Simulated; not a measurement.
A user runs the unnamed code on a (001) slab of Re (cut from a parent of space group no. 194; 6 atoms in the cell) and asks whether the run is sound. The aim is a self-consistent single point with DFT, PBE, plane waves, PAW files.

Cell that was meant: a = 2.7792 Å, b = 2.7792 Å, c = 25.1839 Å, α = 90.00°, β = 90.00°, γ = 120.00°.

Part of the input:

Unnamed-code input:
```yaml
scf:
  occupations:
    method: gaussian
    width: 1.36
output:
  forces: true
  eigenvalues: true
```

Output (repeated stretches shortened):

```
   [... lines left out ...]
Bands: 64, of which v1, the nominal top of the filled ones, is band 45 counted from 1 (44 counted from 0)
Symmetry: 12 space group operations
Space group: P-3m1 (ITA 164), of the structure as read, at distance tolerance 5.5e-5 Å
k-points: 24 of 196
Initial density: superposition of atomic densities (neutral atoms: chi_scale 0, normalization atom)
Initial wavefunctions: pseudopotential atomic-orbital guess
Eigensolver: davidson
Functional: x = pbe(κ = 0.804, μ = 0.2195149727645171), c = pbe(β = 0.06672455060314922)
SCF iter   1: F=—  HF=-65218.053130 eV  |F-HF|=—  |Δ(HF+E_count)|=         —  Δρ=4.68e-2  dr2=2.86e1  ethr=3.10e-3  ⟨swp⟩=7.2  Hψ=6931  notcnv=0
all-band conjugate gradients solve this SCF's bands
preconditioner: auto → LDOS
SCF iter   2: F=—  HF=-65216.709032 eV  |F-HF|=—  |Δ(HF+E_count)|=    1.34e0  Δρ=2.93e-2  dr2=4.35e0  ethr=3.10e-3  ⟨swp⟩=3.2  Hψ=3789  notcnv=0
   [... lines left out ...]
SCF iter   9: F=—  HF=-65216.092003 eV  |F-HF|=—  |Δ(HF+E_count)|=   2.99e-6  Δρ=1.33e-5  dr2=8.87e-7  ethr=4.75e-9  ⟨swp⟩=2.5  Hψ=2682  notcnv=0
SCF iter  10: F=—  HF=-65216.092003 eV  |F-HF|=—  |Δ(HF+E_count)|=   1.06e-8  Δρ=5.26e-6  dr2=2.03e-7  ethr=9.86e-10  ⟨swp⟩=2.2  Hψ=2032  notcnv=0
SCF iter  11: F=-65216.092002 eV  HF=-65216.092002 eV  |F-HF|=2.18e-9  |Δ(HF+E_count)|=   1.73e-8  Δρ=8.38e-7  dr2=3.20e-9  ethr=1.11e-10  ⟨swp⟩=12.5  Hψ=6276  notcnv=0
SCF 1 converged in 11 iterations: F = -65216.092002 eV  dr2 = 3.20e-9
Free energy (F): -65216.092002 eV
Internal energy: -65210.563079 eV  (E = F + TS)
E sigma→0 (E₀):  -65213.327541 eV
Entropy (-TS):   -5.528923 eV (-921.487 meV/atom)
Fermi energy:    10.404359 eV
--- Forces (eV/Å), atoms counted from 1 ---
  atom   1  Re    -0.00000000    -0.00000000     0.52393371
  atom   2  Re     0.00000000     0.00000000    -0.70270430
  atom   3  Re    -0.00000000    -0.00000000     0.03951088
  atom   4  Re     0.00000000     0.00000000    -0.03951088
  atom   5  Re    -0.00000000    -0.00000000     0.70270430
  atom   6  Re     0.00000000     0.00000000    -0.52393371
--- Stress (GPa, compression-positive) ---
       -1.773078       0.000000       0.000000
       -0.000000      -1.773078      -0.000000
        0.000000      -0.000000      -1.172247
  P = ⅓ Tr σ = -1.5728 GPa (-15.728 kbar)
  The stress holds the Pulay correction. Without it, at fixed plane waves, as pw.x and ABINIT print it: P = -1.6201 GPa
```

### Question
Can these results be used? Check the input.

### Answer
The run is not sound. The fault is a smearing width that is far too large. A width of many tenths of an electronvolt moves electrons far across the Fermi level or the gap, and the free energy and its derivatives carry a large smearing term. To fix it, use a width small against the gap or band features. The run converged in 11 iterations without an error; against the sound input the free energy falls by 436 meV/atom and the largest force goes from 1.310 to 0.703 eV/Å.

An input that runs soundly differs in these lines (not the only fix; some lines may just follow from the change or write a value another way):
```diff
-    width: 1.36
+    width: 0.272
```

With that input, the run converged in 10 iterations: free energy E − TS (on the zero of these files) -65213.4775 eV; Fermi level (on the code's own zero) 10.33 eV; pressure averaged over the cell with its vacuum -4.69 GPa; largest force (vector length) 1.310 eV/Å (DFT, PBE, plane waves, PAW files).

On the sound input: the starting cell comes from a database of computed structures (which also holds hypothetical and non-ambient phases and stackings), without a prior relaxation at this level. The slab is cut from that crystal, and its faces are unrelaxed. Its lattice was rescaled in the plane by a random factor within 2.5 % of one. Spin-orbit coupling is off. Spin polarisation is off. Forces in this geometry exceed 1 eV/Å.
